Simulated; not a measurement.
Several settings converged on Bi₂PdPt (P-3m1, 4 atoms in the cell)

```xyz
4
Lattice="4.3073 0.0000 0.0000 -2.1537 3.7303 0.0000 0.0000 0.0000 5.5978" Properties=species:S:1:pos:R:3 pbc="T T T"
Bi     0.0000     2.4868     1.3708
Bi     2.1537     1.2434     4.2270
Pd     0.0000     0.0000     2.7989
Pt     0.0000     0.0000     0.0000
```

Base method: LDA (PW92), default PAW files made with PBE (plane waves).

Base settings: basis.ecutwfc = 30.9 Ry; kpoints.mp_grid.grid = 9 9 6; hamiltonian.xc = lda; hamiltonian.pseudopotentials = {kind: paw} (the program's default PAW files); scf.occupations.method = fermi_dirac; scf.occupations.width = 0.0073 Ry.

Core times come from one kind of shared machine, to one figure; runs under 30 s give none.

**Zone-centre phonons against the cutoff**

In this ladder: phonons.method = dfpt.

The mesh stays at the base's, so the ladder's end is converged at best in this setting alone.

Frequencies are those of the unrelaxed cell, without the LO-TO term of polar crystals.

Only quantities that move along the ladder and can be compared are tabulated.

```tsv
basis.ecutwfc	highest zone-centre frequency (cm⁻¹)	lowest optical frequency (cm⁻¹)	core time / last (rough)
15.4 Ry	74.3	-15.8	0.3
21.7 Ry	174.2	82.6	0.4
30.9 Ry	169.7	78.4	0.7
37.1 Ry	169.6	78.3	1
```

Coarsest basis.ecutwfc that holds the lowest optical frequency within 2 cm⁻¹ of the last step, with all finer ones: 30.9 Ry; the step before is off by 4.3 cm⁻¹.

Coarsest basis.ecutwfc that holds the highest zone-centre frequency within 10 cm⁻¹ of the last step, with all finer ones: 21.7 Ry, at about 0.4 of the last step's time; the step before is off by 95 cm⁻¹.

**Zone-centre phonons against the mesh**

In this ladder: phonons.method = dfpt.

Frequencies are those of the unrelaxed cell, without the LO-TO term of polar crystals.

Only quantities that move along the ladder and can be compared are tabulated.

```csv
kpoints.mp_grid.grid,highest zone-centre frequency (cm⁻¹),lowest optical frequency (cm⁻¹),core time / last (rough)
3 3 2,178.5,78.4,–
4 4 3,174.5,80.1,0.3
5 5 3,168.2,82.6,0.3
7 7 5,171.6,78.5,1
```

Coarsest kpoints.mp_grid.grid that holds the lowest optical frequency within 2 cm⁻¹: 7 7 5, judged against the 9 9 6 mesh (78.4 cm⁻¹, the 30.9 Ry row of the cutoff ladder); 5 5 3 still gives 82.6 cm⁻¹, and the agreement of 3 3 2 is chance.

Coarsest kpoints.mp_grid.grid that holds the highest zone-centre frequency within 5 cm⁻¹: 4 4 3, judged against the same 9 9 6 run (169.7 cm⁻¹); 3 3 2 gives 178.5 cm⁻¹.

On the base run: the starting cell comes from a database of computed structures (which also holds hypothetical and non-ambient phases and stackings), without a prior relaxation at this level. Its lattice was rescaled by up to half a per cent. Spin polarisation is off. In the base run, with a pressure of about -3 GPa the cell is away from its equilibrium volume at this level.

Keys are those of the program.
